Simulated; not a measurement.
Checking a run of the unnamed code on ZrO2 (P2_1/c, 12 atoms in the cell). The aim is a self-consistent single point with DFT, PBE, plane waves, PAW files.

This input was run:

Unnamed-code input:
```yaml
# ZrO2
crystal:
  lattice:
    - [5.04833300, 0.00000000, 0.00000000]
    - [0.00000000, 5.12093400, 0.00000000]
    - [-0.85595100, 0.00000000, 5.14979200]
  atoms:
    - { symbol: Zr, position: [0.72369000, 0.95785000, 0.79040000] }
    - { symbol: Zr, position: [0.27631000, 0.04215000, 0.20960000] }
    - { symbol: Zr, position: [0.27631000, 0.45785000, 0.70960000] }
    - { symbol: Zr, position: [0.72369000, 0.54215000, 0.29040000] }
    - { symbol: O, position: [0.06921000, 0.16629000, 0.84383000] }
    - { symbol: O, position: [0.93079000, 0.83371000, 0.15617000] }
    - { symbol: O, position: [0.93079000, 0.66629000, 0.65617000] }
    - { symbol: O, position: [0.06921000, 0.33371000, 0.34383000] }
    - { symbol: O, position: [0.55070000, 0.25742000, 0.02140000] }
    - { symbol: O, position: [0.44930000, 0.74258000, 0.97860000] }
    - { symbol: O, position: [0.44930000, 0.75742000, 0.47860000] }
    - { symbol: O, position: [0.55070000, 0.24258000, 0.52140000] }
basis:
  ecutwfc: 65.0
kpoints:
  mp_grid: { grid: [3, 3, 3] }
hamiltonian:
  xc: pbe
  pseudopotentials: { paw: { folder: ./paw }, kind: paw }
scf:
  occupations: { method: fixed }
output:
  forces: true
  eigenvalues: true
  stress: true
```

Log, with long lists cut:

```
WARN basis.ecutwfc = 65 eV is below the records' recommended cutoff, and the density's cutoff is lower with it unless basis.ecutrho_ratio is high enough to …
WARN dft: RAYON_NUM_THREADS=1 ignored (pool sized by the plan → 1); use --threads N
Pseudopotentials: kind: paw
Pseudopotential: Zr, paw, valence charge 12
Pseudopotential: O, paw, valence charge 6
Crystal: 12 atoms, lattice volume = 133.133 Å³
Basis set: ecut = 65 eV, 163 PW (Γ), exchange–correlation on 30×30×30 points (8 copies of the dense FFT grid, shifted against one another)
Bands: 60, of which v1, the nominal top of the filled ones, is band 48 counted from 1 (47 counted from 0)
Symmetry: 4 space group operations
Space group: P21/c (ITA 14), of the structure as read, at distance tolerance 5.1e-5 Å
k-points: 10 of 27
Initial density: superposition of atomic densities (chi_scale 0.1, normalization cell, long waves kept (reshape's long-wave potential 0.01 eV rms))
Initial wavefunctions: pseudopotential atomic-orbital guess
Eigensolver: davidson
Functional: x = pbe(κ = 0.804, μ = 0.2195149727645171), c = pbe(β = 0.06672455060314922)
SCF iter   1: F=—  HF=-20614.459398 eV  |F-HF|=—  |Δ(HF+E_count)|=         —  Δρ=7.69e-1  dr2=4.98e2  ethr=3.10e-3  ⟨swp⟩=1.0  Hψ=1585  notcnv=0
all-band conjugate gradients solve this SCF's bands
   [... lines left out ...]
SCF iter   7: F=—  HF=-20299.650416 eV  |F-HF|=—  |Δ(HF+E_count)|=   2.17e-3  Δρ=4.18e-5  dr2=2.18e-6  ethr=1.26e-8  ⟨swp⟩=3.0  Hψ=1222  notcnv=0  defer=92
SCF iter   8: F=—  HF=-20299.650416 eV  |F-HF|=—  |Δ(HF+E_count)|=   6.90e-7  Δρ=8.33e-6  dr2=1.48e-7  ethr=2.27e-9  ⟨swp⟩=2.6  Hψ=782  notcnv=0  defer=92
SCF iter   9: F=-20299.650416 eV  HF=-20299.650416 eV  |F-HF|=2.88e-9  |Δ(HF+E_count)|=   2.17e-8  Δρ=2.47e-6  dr2=9.51e-9  ethr=1.04e-10  ⟨swp⟩=12.2  Hψ=2617  notcnv=0
SCF 1 converged in 9 iterations: F = -20299.650416 eV  dr2 = 9.51e-9
Free energy (F): -20299.650416 eV
Internal energy: -20299.650416 eV  (E = F + TS)
E sigma→0 (E₀):  -20299.650416 eV
Fermi energy:    18.397176 eV
--- Forces (eV/Å), atoms counted from 1 ---
  atom   1  Zr    -5.84189292    -1.76380421     0.25607917
  atom   2  Zr     5.84189292     1.76380421    -0.25607917
  atom   3  Zr     5.84189292    -1.76380421    -0.25607917
  atom   4  Zr    -5.84189292     1.76380421     0.25607917
  atom   5  O      2.41269877    -1.33515074     4.17996293
  atom   6  O     -2.41269877     1.33515074    -4.17996293
  atom   7  O     -2.41269877    -1.33515074    -4.17996293
  atom   8  O      2.41269877     1.33515074     4.17996293
   [... lines left out ...]
  atom  12  O     -5.01046271    -1.32571790    -2.02287388
--- Stress (GPa, compression-positive) ---
      -99.138974       0.000000     -13.437143
        0.000000     -90.975394       0.000000
      -13.437142       0.000000    -121.113044
  P = ⅓ Tr σ = -103.7425 GPa (-1037.425 kbar)
  The stress holds the Pulay correction. Without it, at fixed plane waves, as pw.x and ABINIT print it: P = -1127.3942 GPa
```

Q: Can these results be used? Check the input.

A: The run is not sound. The fault is a basis or grid far too coarse for these potentials. The error of an incomplete plane-wave basis or grid does not cancel at such settings. To fix it, restore the cutoff that the potentials need and check convergence. The run converged in 9 iterations without an error; against the sound input the free energy goes up by 83.0 eV/atom, the pressure goes from 20.09 to -103.7 GPa, the largest force goes from 0.442 to 6.108 eV/Å and the gap on the mesh goes from 4.011 to 1.302 eV. The full log also holds (shortened here): “WARN: iter 1: σ=0 fill of 48 bands saw a band overlap (occupied 21.5137 eV > unoccupied 20.8990 eV) — on an unconverged iterate often a transient of an (band_overlap_at_count)”. At a fixed set of plane waves, without the program's Pulay estimate, the pressure is -1127.39 GPa against 19.69 GPa.

The sound input it was made from differs as follows (other fixes are possible):
```diff
-basis:
-  ecutwfc: 65.0
```

With that input, the run converged in 9 iterations: free energy E − TS (on the zero of these files) -21295.6475 eV; top of the valence band (on the code's own zero) 11.26 eV; gap on the k-point mesh 4.01 eV; pressure 20.09 GPa; largest force (vector length) 0.442 eV/Å (DFT, PBE, plane waves, PAW files).

On the sound input: the starting cell comes from a database of computed structures (which also holds hypothetical and non-ambient phases and stackings), without a prior relaxation at this level. Its lattice was rescaled by a random factor within 2.5 % of one. With a pressure of about 20 GPa the cell is away from its equilibrium volume at this level. The unnamed code's pressure includes its estimate of the finite-basis (Pulay) stress.
